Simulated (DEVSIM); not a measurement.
Structure: TiN/SiO2/p-Ge capacitor, at 300 K.

| layer (left to right) | material | thickness (nm) | Na (cm⁻³) |
|---|---|---|---|
| 1 | SiO2 | 13.0 | - |
| 2 | Ge | 1100 | 2.7e17 |

Metal gate on the left, work function 4.7 eV. Fixed charge at the semiconductor interface -2.4e11 cm⁻² (in units of +e); no interface traps.

This is a model device: material constants are rounded textbook-type values typed into the input, and sizes, dopings and lifetimes were drawn at random. Values at 300 K.

```csv
parameter,SiO2,Ge
gap (eV),9,0.664
affinity (eV),0.9,4
permittivity,3.9,16
Nc (cm⁻³),-,1.04e19
Nv (cm⁻³),-,6e18
```

Simulated with DEVSIM: 1D Poisson equation in equilibrium, Boltzmann statistics, complete ionisation; no quantum confinement or tunnelling. Metal contacts follow the ideal Schottky-Mott rule: no Fermi-level pinning, no interface dipoles.

The interface trap density was swept, all else fixed.

```csv
interface trap density (cm^-2 eV^-1),flat-band voltage (V),minimum of the low-frequency capacitance (μF/cm²),threshold voltage (band bending 2φF) (V)
0,0.26,0.140,1.67
1e10,0.26,0.140,1.67
1e11,0.25,0.143,1.69
3e11,0.22,0.150,1.71
1e12,0.11,0.168,1.82
2e12,-0.04,0.186,1.96
```

From the first row to the last the flat-band voltage goes from 0.26 to -0.04. From the first row to the last the minimum of the low-frequency capacitance goes from 0.140 to 0.186.
